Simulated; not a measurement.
Base system: GeTe (space group R3m, No. 160).

```xyz
2
Lattice="2.0811 1.2015 3.4878 -2.0811 1.2015 3.4878 0.0000 -2.4030 3.4878" Properties=species:S:1:pos:R:3 pbc="T T T"
Ge     0.0000     0.0000     2.4938
Te     0.0000     0.0000     7.9696
```

Cartesian axes are those of the cell as printed.

One thing is altered: uniaxial strain ε_zz = −4.02 %, all other strain components held at zero; the atoms relax in the strained cell.

Levels (PAW): PBEsol (420 eV, no spin-orbit coupling); r2SCAN (500 eV, scalar-relativistic without spin-orbit coupling); HSE06 (420 eV, without spin-orbit coupling).

One geometry, relaxed with PBEsol, under each level:

| level | band gap | lowest conduction level above the VBM at special points | pressure |
|---|---|---|---|
| PBEsol | 0.12 eV | T 0.12 eV; L 0.26 eV; H₂ 0.94 eV; Γ 3.36 eV | 1.8 GPa |
| r2SCAN | zero | – | 3.8 GPa |
| HSE06 | 0.28 eV | T 0.28 eV; L 0.46 eV; H₂ 1.24 eV; Γ 3.89 eV | – |

Single points use the geometry relaxed with PBEsol. Their cutoffs differ, which shifts pressures a little. HSE06 was sampled on its mesh, a few special points and the semilocal edge points, so its gap is an upper bound. Spin-orbit coupling, missing from the scalar runs, can matter with Te. Whether these cells are dynamically stable was not tested. The final runs are not spin-polarised. Gaps under 0.05 eV, about the width of the smearing, are given as zero. The zero or small gap of GeTe under uniaxial strain ε_zz = −4.02 % can change with the level of theory.
